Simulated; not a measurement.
Input for antipolar orthorhombic HfO2 with two Y and one O vacancy, 48 sites:

Input:
```yaml
crystal:
  lattice:
    - [10.2115955, 0.0, 0.0]
    - [0.0, 10.0934914, 0.0]
    - [0.0, 0.0, 5.268725]
  atoms:
    - { symbol: Y, position: [0.390338999, 0.126761026, 0.475917803] }
    - { symbol: Hf, position: [0.8757428, 0.115966851, 0.46115706] }
    - { symbol: Hf, position: [0.104606833, 0.870659706, 0.505849616] }
    - { symbol: Hf, position: [0.621210214, 0.878669088, 0.53846391] }
    - { symbol: Hf, position: [0.377923874, 0.872158423, 0.995384872] }
    - { symbol: Hf, position: [0.87153351, 0.887697751, 0.962714633] }
    - { symbol: Y, position: [0.12701931, 0.122234607, 0.042987004] }
    - { symbol: Hf, position: [0.627056753, 0.110370636, 0.034910557] }
    - { symbol: Hf, position: [0.122404895, 0.390725524, 0.538336401] }
    - { symbol: Hf, position: [0.630425336, 0.383304866, 0.536622321] }
    - { symbol: Hf, position: [0.37411328, 0.610172821, 0.472076406] }
    - { symbol: Hf, position: [0.868602229, 0.614571402, 0.460802037] }
    - { symbol: Hf, position: [0.120284284, 0.616253762, 0.032153234] }
    - { symbol: Hf, position: [0.623850952, 0.612026369, 0.033828166] }
    - { symbol: Hf, position: [0.375319176, 0.385165018, 0.96232099] }
    - { symbol: Hf, position: [0.878236532, 0.382914685, 0.960165552] }
    - { symbol: O, position: [0.50002376, 0.474241091, 0.265056625] }
    - { symbol: O, position: [0.998844884, 0.486510433, 0.253339752] }
    - { symbol: O, position: [-0.002002966, 0.532518065, 0.734684969] }
    - { symbol: O, position: [0.50181964, 0.517734213, 0.744311108] }
    - { symbol: O, position: [0.249587739, 0.536808023, 0.760461325] }
    - { symbol: O, position: [0.750009441, 0.520890306, 0.757680358] }
    - { symbol: O, position: [0.247408571, 0.477663865, 0.231537434] }
    - { symbol: O, position: [0.750059593, 0.477825782, 0.234952155] }
    - { symbol: O, position: [0.74676359, 0.020173923, 0.736551804] }
    - { symbol: O, position: [0.250644689, 0.972021923, 0.29983762] }
    - { symbol: O, position: [0.750213972, 0.976106918, 0.258531797] }
    - { symbol: O, position: [-0.007249964, 0.976133258, 0.240480315] }
    - { symbol: O, position: [0.50730178, 0.968539657, 0.249882194] }
    - { symbol: O, position: [0.491151359, 0.007262766, 0.78462735] }
    - { symbol: O, position: [1.004643803, 0.017292259, 0.741816904] }
    - { symbol: O, position: [0.299740641, 0.304052058, 0.630019198] }
    - { symbol: O, position: [0.813164151, 0.290685937, 0.624343427] }
    - { symbol: O, position: [0.191113349, 0.707822715, 0.359312428] }
    - { symbol: O, position: [0.686501848, 0.708066906, 0.374417043] }
    - { symbol: O, position: [0.440761598, 0.704227844, 0.134587152] }
    - { symbol: O, position: [0.944178381, 0.719512134, 0.132622555] }
    - { symbol: O, position: [0.059265129, 0.308081824, 0.877188583] }
    - { symbol: O, position: [0.557096689, 0.27854809, 0.851196054] }
    - { symbol: O, position: [0.053899411, 0.219377494, 0.39041765] }
    - { symbol: O, position: [0.582443158, 0.211981395, 0.358998852] }
    - { symbol: O, position: [0.440598309, 0.779691054, 0.638142133] }
    - { symbol: O, position: [0.928876184, 0.785810835, 0.626399844] }
    - { symbol: O, position: [0.190691052, 0.817811379, 0.860268051] }
    - { symbol: O, position: [0.688457728, 0.785691018, 0.879546345] }
    - { symbol: O, position: [0.327261015, 0.208030745, 0.10170926] }
    - { symbol: O, position: [0.819300685, 0.206685187, 0.114883058] }
basis:
  ecutwfc: 420
  ecutrho_ratio: 4
  xc_grid: 2
kpoints:
  mp_grid: { grid: [2, 2, 4] }
hamiltonian:
  xc: pbe
  dispersion: none
  pseudopotentials: { kind: paw }
scf:
  n_extra_bands: 35
  occupations: { method: fermi_dirac, width: 0.01 }
output:
  forces: true
  stress: true
  eigenstates: { kpoints: [[0, 0, 0]], e_range: [-4.0, 6.0], localisation: true }
relax:
  f_tol: 0.03
  max_steps: 100
  cell: { stress_tol: 0.15 }
```

Calculation: PBE (plane waves to 420 eV, PAW). Scalar-relativistic, without spin–orbit coupling. Its k-point mesh 2×2×4, Fermi–Dirac width 0.01 eV.

Write the closing report of this run, without the band table and long remarks, to eight decimals at most.


```
SCF converged after 4 iterations
Free energy (F): -245471.059015 eV
Harris-Foulkes:  -245471.059015 eV  (|F-HF|=7.83e-9)
Internal energy: -245471.059015 eV  (E = F + TS)
E sigma→0 (E₀):  -245471.059015 eV
Fermi energy:    15.261702 eV
--- Per-component energies (eV) ---
  E_band       = -329.333564
  E_kinetic    = 11933.367710
  E_local      = -92797.915941  (includes V_loc(G=0)·N_el)
  E_nonlocal   = -15817.529371
  E_hartree    = 42328.769879
  E_xc         = -6837.765297
  E_vxc        = -7048.561471  (∫ρ·V_xc dr)
  E_paw        = -107528.271329  (= ΣΔE_a)
  E_vpaw       = 18743.681666  (= ΣTr[D̂ρ^β])
  E_aug_tail   = 0.076633  (compensation charges beyond the density's cutoff)
  E_ewald      = -76751.791299
  E_smearing   = 0.000000  (= −TS)
  E_closure    = 0.000000  (closes the sum)
  Σ components = -245471.059015   (vs F -245471.059015, Δ=0.00e0)
--- Forces (eV/Å), atoms counted from 1 ---
  atom   1  Y      0.00336172     0.00190500    -0.00487677
  atom   2  Hf    -0.00350904     0.00329307    -0.00094443
  atom   3  Hf    -0.00356317    -0.00824538    -0.00554439
  atom   4  Hf     0.00156187    -0.00344222    -0.00143680
  atom   5  Hf     0.00619724    -0.00759109     0.00458418
  atom   6  Hf     0.00203276    -0.00541770    -0.00107041
  atom   7  Y     -0.00580495     0.00238612     0.00240222
  atom   8  Hf     0.00045156     0.00475674     0.00467727
  atom   9  Hf    -0.00380361     0.00441826     0.00048216
  atom  10  Hf     0.00329447     0.00102048     0.00049350
  atom  11  Hf    -0.00052329     0.00291765    -0.00025038
  atom  12  Hf     0.00166012     0.00185403    -0.00269956
  atom  13  Hf    -0.00146978     0.00082696     0.00241983
  atom  14  Hf     0.00251650     0.00538715     0.00072708
  atom  15  Hf     0.00081028     0.00156922    -0.00113367
  atom  16  Hf    -0.00160238    -0.00150067    -0.00133723
  atom  17  O     -0.00007382     0.00313183    -0.00136538
  atom  18  O      0.00168319     0.00237993    -0.00075371
  atom  19  O     -0.00118935    -0.00301152     0.00202508
  atom  20  O      0.00203579    -0.00235253     0.00035329
  atom  21  O      0.00020548     0.00037297    -0.00260827
  atom  22  O     -0.00210531    -0.00114535    -0.00122220
  atom  23  O      0.00202927    -0.00166769     0.00296036
  atom  24  O     -0.00082688     0.00091297     0.00131220
  atom  25  O      0.00196560    -0.00395771     0.00105713
  atom  26  O      0.00230820     0.00432791    -0.00059996
  atom  27  O     -0.00147062     0.00360416    -0.00151976
  atom  28  O      0.00219090     0.00435707     0.00123210
  atom  29  O     -0.00099148     0.00284512     0.00005430
  atom  30  O     -0.00199432    -0.00222430    -0.00004997
  atom  31  O      0.00005299     0.00091217    -0.00018260
  atom  32  O     -0.00000801    -0.00247104     0.00019792
  atom  33  O     -0.00139998    -0.00030492     0.00098916
  atom  34  O      0.00082282    -0.00032963     0.00133975
  atom  35  O      0.00007022     0.00012775     0.00109597
  atom  36  O      0.00049260    -0.00055038     0.00059881
  atom  37  O     -0.00095552    -0.00046416    -0.00069245
  atom  38  O      0.00102404    -0.00279243    -0.00122991
  atom  39  O     -0.00129545    -0.00110719     0.00110183
  atom  40  O     -0.00002022    -0.00300968    -0.00148092
  atom  41  O     -0.00260045    -0.00163131    -0.00134685
  atom  42  O      0.00099370     0.00004012    -0.00010961
  atom  43  O     -0.00198989    -0.00007273     0.00131952
  atom  44  O      0.00017317     0.00353005    -0.00067792
  atom  45  O      0.00133097     0.00102859    -0.00200252
  atom  46  O     -0.00035830    -0.00231331     0.00243696
  atom  47  O     -0.00169649    -0.00229002     0.00125749
  max |Σ_I F_I| component: 1.75e-5 eV/Å
--- Stress (GPa, compression-positive) ---
        0.003264       0.002645       0.013757
        0.002645       0.000458      -0.019678
        0.013757      -0.019678      -0.006743
  P = ⅓ Tr σ = -0.0010 GPa (-0.010 kbar)
--- Relaxed structure (20 steps of the walk, 20 accepted, 2 SCFs on fresh bases) ---
  F+E_penalty+E_count = -245471.05901456 eV   max|allowed force component| = 8.246e-3 eV/Å   (the final SCF, on the basis selected at the relaxed cell)
  cell:  # Å, volume = 557.8186 Å³
    - [10.32579335, -0.00612386, 0.04916385]
    - [-0.00605304, 10.19371380, -0.08134696]
    - [0.02536634, -0.04246249, 5.29998870]
  atoms:
    - { symbol: Y, position: [0.37684505, 0.11157917, 0.48098816] }
    - { symbol: Hf, position: [0.87483553, 0.11324840, 0.46350135] }
    - { symbol: Hf, position: [0.11165526, 0.88501142, 0.48393329] }
    - { symbol: Hf, position: [0.62474610, 0.88087999, 0.53869628] }
    - { symbol: Hf, position: [0.38889660, 0.88352031, 0.98380473] }
    - { symbol: Hf, position: [0.87293834, 0.88189493, 0.95567311] }
    - { symbol: Y, position: [0.13278587, 0.11565481, 0.01483377] }
    - { symbol: Hf, position: [0.62838187, 0.11471073, 0.04376546] }
    - { symbol: Hf, position: [0.11853802, 0.37738511, 0.55041135] }
    - { symbol: Hf, position: [0.62339496, 0.38185109, 0.53792211] }
    - { symbol: Hf, position: [0.37167111, 0.61170145, 0.47257852] }
    - { symbol: Hf, position: [0.86726384, 0.61287690, 0.47283652] }
    - { symbol: Hf, position: [0.10856103, 0.58928664, 0.06029027] }
    - { symbol: Hf, position: [0.62087967, 0.61251792, 0.03787092] }
    - { symbol: Hf, position: [0.37545938, 0.38007005, 0.97471437] }
    - { symbol: Hf, position: [0.86726858, 0.37773778, 0.95952321] }
    - { symbol: O, position: [0.49591412, 0.47664488, 0.26886523] }
    - { symbol: O, position: [0.99037592, 0.47314196, 0.27362509] }
    - { symbol: O, position: [-0.00948261, 0.52088336, 0.74596556] }
    - { symbol: O, position: [0.49561286, 0.51540985, 0.74484515] }
    - { symbol: O, position: [0.24342165, 0.54540921, 0.77406356] }
    - { symbol: O, position: [0.74463146, 0.51884745, 0.75924645] }
    - { symbol: O, position: [0.24275245, 0.46827268, 0.25059398] }
    - { symbol: O, position: [0.74440540, 0.47571017, 0.23749514] }
    - { symbol: O, position: [0.74896981, 0.01589818, 0.74017632] }
    - { symbol: O, position: [0.25364970, 0.96393916, 0.24666659] }
    - { symbol: O, position: [0.75319808, 0.97371415, 0.26254843] }
    - { symbol: O, position: [-0.00304685, 0.97385303, 0.22350278] }
    - { symbol: O, position: [0.51050399, 0.97009744, 0.24917666] }
    - { symbol: O, position: [0.50423400, 0.01239494, 0.78101845] }
    - { symbol: O, position: [0.99289111, 0.01407832, 0.73160424] }
    - { symbol: O, position: [0.29367068, 0.29502282, 0.65298441] }
    - { symbol: O, position: [0.80654567, 0.28519043, 0.62725542] }
    - { symbol: O, position: [0.18995127, 0.71038027, 0.34445709] }
    - { symbol: O, position: [0.69154289, 0.70971319, 0.37065919] }
    - { symbol: O, position: [0.44061592, 0.70790495, 0.13585469] }
    - { symbol: O, position: [0.94452098, 0.71195732, 0.14135086] }
    - { symbol: O, position: [0.05185262, 0.30235630, 0.88719185] }
    - { symbol: O, position: [0.55903440, 0.28387792, 0.86981742] }
    - { symbol: O, position: [0.05781829, 0.20825133, 0.39343707] }
    - { symbol: O, position: [0.57187274, 0.21047408, 0.37093751] }
    - { symbol: O, position: [0.44372216, 0.77741638, 0.64069866] }
    - { symbol: O, position: [0.95363942, 0.77467582, 0.64374185] }
    - { symbol: O, position: [0.24089471, 0.95738794, 0.74803377] }
    - { symbol: O, position: [0.69465863, 0.78053716, 0.86999823] }
    - { symbol: O, position: [0.32612402, 0.20827611, 0.12140746] }
    - { symbol: O, position: [0.81262148, 0.20580812, 0.12293139] }
```

Cost: roughly 2.1 core-hours.
